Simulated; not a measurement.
## Step by step: formation energy of PtS2 (CdI2 type, P-3m1) from the elements

Consider the formation energy of PtS2 (CdI2 type, P-3m1) from the elements. Reaction: 2 S (Fddd) + Pt (fcc) → PtS2 (CdI2 type). Negative: the products are lower in energy. The value is per atom of the solid.

PtS2 (CdI2 type, P-3m1), 3 atoms in the cell. Conventional cell: a = b = 3.583 Å, c = 4.661 Å, α = β = 90.00°, γ = 120.00°.

Setting: static, neutral cells (PAW) whose structures rest at the PBE+D3(BJ) level. The program runs with its PAW set soft_1. Other levels take these structures. The lattices are those relaxed with PBE+D3(BJ), so at other levels the solids can be strained, which adds to the spread. Larger cells are relaxed from a start prepared with the learned potential CHGNet, on a coarser mesh till forces fall under 0.03 eV/Å, which some starts already meet. Space groups of crystals are read within 0.01 Å. Spin-orbit coupling is left out.

Total energies of the cells in eV, at zero smearing width. They compare only within one column; the weights balance every element.

```json
[
 {"cell": "PtS2 (CdI2 type)", "atoms": "3", "weight": "+16", "PBE+D3(BJ)": "-14331.15968", "LDA": "-13986.65989"},
 {"cell": "S (Fddd)", "atoms": "32", "weight": "−1", "PBE+D3(BJ)": "-28872.18946", "LDA": "-27823.40384"},
 {"cell": "Pt (fcc)", "atoms": "1", "weight": "−16", "PBE+D3(BJ)": "-12525.47242", "LDA": "-12246.26748"}
]
```

PBE+D3(BJ): 16 × (-14331.15968) − (-28872.18946) − 16 × (-12525.47242) = -18.807 eV; dividing by 48 atoms gives -0.39 eV/atom.

LDA: 16 × (-13986.65989) − (-27823.40384) − 16 × (-12246.26748) = -22.875 eV; dividing by 48 atoms gives -0.48 eV/atom.

What follows from the PBE+D3(BJ) value: A formula unit of PtS2 has 3 atoms, so it forms with -0.3918 × 3 = -1.175 eV, or -113.4 kJ/mol at 96.485 kJ/mol per eV.
